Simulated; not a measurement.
Take CsSnI3 in the cubic perovskite structure (space group Pm-3m, No. 221; a = 6.130 Å) as the base.

The change: every Cs is replaced by La; the structure is relaxed again.

Levels (PAW): PBEsol (420 eV, no spin-orbit coupling); r2SCAN (500 eV, without spin-orbit coupling).

The geometry is relaxed with PBEsol.

```
Item                               Result
--------------------------  -------------
PBEsol pressure                   0.0 GPa
PBEsol largest site moment        1.04 μB
PBEsol magnetic state       ferromagnetic
```

Question: What does r2SCAN give at this geometry for the pressure, largest site moment and magnetic state?

Answer: The pressure goes from zero to 1.7 GPa; the largest site moment rises by 0.15 μB, from 1.04 μB to 1.19 μB; the magnetic state stays ferromagnetic.

Other magnetic orders, which the real material may have, were not ruled out. Single points use the geometry relaxed with PBEsol. Their cutoffs differ, which shifts pressures a little. Stability against distortions was not tested. As relaxed here, LaSnI3 is a hypothetical phase, not in the database extracts checked. Many cubic perovskites are stable only at high temperature; tilts and polar distortions were not tested.
